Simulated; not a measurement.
Some atoms of an NVE trajectory of LiCl (rock salt), cell Li32Cl32, started from the crystal [in the run: it stayed crystalline; mean temperature 641 K (target 660 K); density 1.78 g/cm³, volume +16 % from the start crystal's]; time step 1.5 fs, velocity Verlet. All values below come from PBE (plane waves, PAW). On the run's last frame a denser k-mesh moved the forces by 0.003 eV/Å rms, the static pressure by -0.06 GPa and the free energy by -2 meV/atom, which is about how far such values are converged.

```csv
atom,mass (u),x y z (Å),v (Å/fs),F (eV/Å)
Li3,6.940,3.66044 0.85622 2.73890,-0.001022 0.000281 -0.015081,-0.3183 -0.2166 0.1939
Cl46,35.450,8.20419 2.78161 8.15988,0.002192 0.002641 0.006277,-0.2773 -0.8705 -0.4231
Li50,6.940,5.43933 8.19495 3.09115,0.004250 -0.011846 0.004889,0.1211 -0.0692 0.0046
Li60,6.940,8.62736 7.79763 5.75791,0.013828 0.002373 -0.003741,0.2033 1.3171 -0.1280
```

**Question.** Give their positions one step later.

**Answer.** x' = x + vΔt + FΔt²/(2m), with 1 eV/(Å·u) = 0.0096485 Å/fs².
```tsv
atom	x' y' z' (Å)
Li3	3.65841 0.85630 2.71658
Cl46	8.20739 2.78531 8.16917
Li50	5.44589 8.17708 3.09849
Li60	8.64842 7.80325 5.75210
```
